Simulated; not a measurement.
Starting structure for a constructed model of the (100) surface of fcc Ni, ferromagnetic, from a spin-polarised start, a pseudomorphic layer of Cr in the host's stacking (bottom of the slab: a bare face, its two planes held).

```
CELL_PARAMETERS angstrom
      2.48857     0.00000     0.00000
      0.00000     2.48857     0.00000
      0.00000     0.00000    27.00000
ATOMIC_POSITIONS crystal
  Ni 0.50000 0.50000 0.29793
  Ni 0.00000 0.00000 0.36310
  Ni 0.50000 0.50000 0.42828
  Ni 0.00000 0.00000 0.49345
  Ni 0.50000 0.50000 0.55863
  Ni 0.00000 0.00000 0.62380
  Cr 0.50000 0.50000 0.70207
```

All values below come from PBE (plane waves to 420 eV, PAW).

Model: 7-atom slab, 10.9 Å thick at the start, 15x15x1 mesh, Fermi-Dirac 0.1 eV, dipole correction, 2 atoms held, the rest relaxed; symmetry of the start imposed; spin-polarised, no spin-orbit, no U. Held atoms (counted from 1): 1, 2.

Task: Which atoms move most when this structure relaxes, how far, and what energy is gained?

Result: the energy falls by 0.27 eV. The run ends with a moment of 3.6 μB a cell. The Cr moment, started at 3 μB against the host's, didn't hold: it ends at only 0.1 μB, along the host's. With one Cr atom a cell, antiferromagnetic order within the layer is excluded, so a state with larger Cr moments may lie lower and relax differently. It is one candidate, not shown to be the stable structure of the face. Moves over a fifth of the largest (Å, atoms counted from 1):

```json
[
 {"atom": "Cr7", "Δx": "0.00", "Δy": "0.00", "Δz": "-0.31"}
]
```

Path of the relaxation:

```
step  E − E_final (eV)  largest force component (eV/Å)
----  ----------------  ------------------------------
1                0.268                           1.259
2                0.038                           0.632
3                0.002                           0.147
4                0.000                           0.061
5                0.000                           0.001
```
